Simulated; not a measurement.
Input and output of a self-consistent single point for Fe₅Co₃ (Im-3m, 8 atoms in the cell) (unnamed code).

Level of theory: LDA (PW92), PAW files made with PBE (plane waves; the unnamed code).

```yaml
crystal:
  lattice:
    - [-2.77091, 2.77091, 2.77091]
    - [2.77091, -2.77091, 2.77091]
    - [2.77091, 2.77091, -2.77091]
  atoms:
    - { symbol: Fe, position: [0.00000, 0.00000, 0.00000], spin: 4.0 }
    - { symbol: Fe, position: [0.00000, 0.00000, 0.50000], spin: 4.0 }
    - { symbol: Fe, position: [0.00000, 0.50000, 0.00000], spin: 4.0 }
    - { symbol: Fe, position: [0.50000, 0.50000, 0.50000], spin: 4.0 }
    - { symbol: Fe, position: [0.50000, 0.00000, 0.00000], spin: 4.0 }
    - { symbol: Co, position: [0.00000, 0.50000, 0.50000], spin: 3.0 }
    - { symbol: Co, position: [0.50000, 0.00000, 0.50000], spin: 3.0 }
    - { symbol: Co, position: [0.50000, 0.50000, 0.00000], spin: 3.0 }
```
(The spins are starting values, not results.)

Reference input (self-consistent single point, DFT, PBEsol, plane waves, PAW files made with PBE): kpoints.mp_grid.grid = 4 4 4; hamiltonian.xc = pbesol; hamiltonian.pseudopotentials = {kind: paw} (the program's default PAW files); magnetization.spin_polarized = true; scf.occupations.method = fermi_dirac; scf.occupations.width = 0.1 eV. This run's input differs from it in these lines:

Unnamed-code input:
```diff
@@ -17,3 +17,3 @@
 hamiltonian:
-  xc: pbesol
+  xc: lda
   pseudopotentials: { paw: { folder: ./paw }, kind: paw }
```

Output (repeated stretches shortened):

```
SCF iter   1: F=—  HF=-37289.345236 eV  |F-HF|=—  |Δ(HF+E_count)|=         —  Δρ=2.04e-1 (↑2.04e-1 ↓8.86e-2)  dr2=1.20e1  dr2_m=1.52e1  M=17.724 μB ∫|m|=17.880 μB  β_m=0.30  ethr=3.10e-3  ⟨swp⟩=6.5  Hψ=5574  notcnv=0  defer=8
Mixer restart at iter 1: flushing history
all-band conjugate gradients solve this SCF's bands
preconditioner: auto → Kerker (q_TF=auto, 2.932 Å⁻¹)
   [... lines left out ...]
SCF iter  14: F=—  HF=-37287.993516 eV  |F-HF|=—  |Δ(HF+E_count)|=   1.60e-8  Δρ=1.20e-6 (↑1.20e-6 ↓1.08e-6)  dr2=3.29e-9  dr2_m=1.17e-10  M=17.628 μB ∫|m|=18.075 μB  β_m=0.93  ethr=1.51e-10  ⟨swp⟩=2.6  Hψ=2371  notcnv=0  defer=189
SCF iter  15: F=-37287.993516 eV  HF=-37287.993516 eV  |F-HF|=4.46e-9  |Δ(HF+E_count)|=  4.87e-10  Δρ=2.24e-6 (↑3.64e-7 ↓2.24e-6)  dr2=5.32e-9  dr2_m=7.15e-10  M=17.628 μB ∫|m|=18.075 μB  ethr=2.51e-12  ⟨swp⟩=8.4  Hψ=7446  notcnv=0
SCF 1 converged in 15 iterations: F = -37287.993516 eV  dr2 = 5.32e-9
Magnetization: 17.6281 μB (74.3141 up, 56.6859 down)
Absolute magnetization: 18.0790 μB (∫|ρ↑−ρ↓|, with the PAW one-centre terms)
Spin contamination: 0.1760 ħ² per cell (⟨S²⟩ above its minimum at these occupations)
Per-site moments (μB) at R_I (Å): [(2.2758735793070786, 0.9898673612851399), (2.5329598241567, 0.9898673612851396), (2.5329598241567, 0.9898673612851396), (2.5329598241567024, 0.9898673612851399), (2.532959824156702, 0.9898673612851396), [...]
Free energy (F): -37287.993516 eV
Internal energy: -37287.784818 eV  (E = F + TS)
E sigma→0 (E₀):  -37287.889167 eV
Entropy (-TS):   -0.208699 eV (-26.087 meV/atom)
Fermi energy:    19.532168 eV
--- Forces (eV/Å), atoms counted from 1 ---
  atom   1  Fe    -0.00000000     0.00000000     0.00000000
   [... zero for the other atoms too ...]
--- Stress (GPa, compression-positive) ---
       -1.126387       0.000000       0.000000
        0.000000      -1.126387      -0.000000
        0.000000      -0.000000      -1.126387
  P = ⅓ Tr σ = -1.1264 GPa (-11.264 kbar)
  The stress holds the Pulay correction. Without it, at fixed plane waves, as pw.x and ABINIT print it: P = -1.2908 GPa
```

The run converged in 15 iterations. Against the reference run the pressure goes from 8.61 to -1.13 GPa and the size of the net moment goes from 2.26 to 2.20 μB/atom.

The starting cell comes from a database of computed structures (which also holds hypothetical and non-ambient phases and stackings), without a prior relaxation at this level. The magnetic order is the one reached from the typed start; others were not searched systematically. The unnamed code's pressure includes its estimate of the finite-basis (Pulay) stress.
